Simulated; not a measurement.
Take InAgTe2 in the chalcopyrite structure (space group I-42d, No. 122) as the base.

```yaml
crystal:
  lattice:
    - [-3.28433, 3.28433, 6.49971]
    - [3.28433, -3.28433, 6.49971]
    - [3.28433, 3.28433, -6.49971]
  atoms:
    - { symbol: In, position: [0.50000, 0.50000, 0.00000] }
    - { symbol: In, position: [0.25000, 0.75000, 0.50000] }
    - { symbol: Te, position: [0.37500, 0.36941, 0.49441] }
    - { symbol: Te, position: [0.63059, 0.12500, 0.00559] }
    - { symbol: Te, position: [0.87500, 0.88059, 0.50559] }
    - { symbol: Te, position: [0.11941, 0.62500, 0.99441] }
    - { symbol: Ag, position: [0.00000, 0.00000, 0.00000] }
    - { symbol: Ag, position: [0.75000, 0.25000, 0.50000] }
```

Cartesian axes are those of the cell as printed.

Level of theory: PBE, PAW, 420 eV (no SOC).

Before the change:

| Item | Result |
|---|---|
| Shortest interatomic distance | 2.813 Å |
| Pressure | 0.0 GPa |

Now apply this change: a pure shear with ε_xz = ε_zx = 0.0080; the atoms relax in the strained cell.

Problem. Predict the new energy relative to the base.

Solution. The energy grows by 0.5 meV/atom.

Problem. What happens to the largest internal atomic displacement?

Solution. The largest internal atomic displacement amounts to 0.017 Å.

Problem. What happens to the shortest interatomic distance?

Solution. The shortest interatomic distance drops by 0.002 Å (2.813 Å → 2.811 Å).

Problem. Predict the new pressure.

Solution. The pressure (mean of the normal stresses, compression positive) remains 0.0 GPa.

Whether these cells are dynamically stable was not tested. The final runs are not spin-polarised.
